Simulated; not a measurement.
# A computed series for Ba: response to strain

The parent structure is Ba in the bcc (W type) structure (space group Im-3m, No. 229; relaxed with 0.1 eV smearing).

```
Ba
1.0
   -2.44095     2.44095     2.44095
    2.44095    -2.44095     2.44095
    2.44095     2.44095    -2.44095
Ba
1
Cartesian
  0.00000   0.00000   0.00000
```

Cartesian axes are those of the cell as printed.

Strains are applied to the cell and any free atomic positions relax; under biaxial strain the out-of-plane vector relaxes too.

Calculations: PBEsol, spin-orbit coupling left out.

Candidates:
(a) biaxial strain −3.00 %, plane normal [001], relaxed out of plane
(b) biaxial strain −2.50 %, plane normal [001], relaxed out of plane
(c) biaxial strain +2.00 %, plane normal [001], relaxed out of plane
(d) biaxial strain −1.00 %, plane normal [001], relaxed out of plane
(e) biaxial strain +1.50 %, plane normal [001], relaxed out of plane

Problem. Order them by out-of-plane strain, highest first.

Solution. (a) biaxial strain −3.00 %, plane normal [001], relaxed out of plane (+4.30 %), (b) biaxial strain −2.50 %, plane normal [001], relaxed out of plane (+3.48 %), (d) biaxial strain −1.00 %, plane normal [001], relaxed out of plane (+1.29 %), (e) biaxial strain +1.50 %, plane normal [001], relaxed out of plane (-1.61 %), (c) biaxial strain +2.00 %, plane normal [001], relaxed out of plane (-2.13 %)

Whether these cells are dynamically stable was not tested.
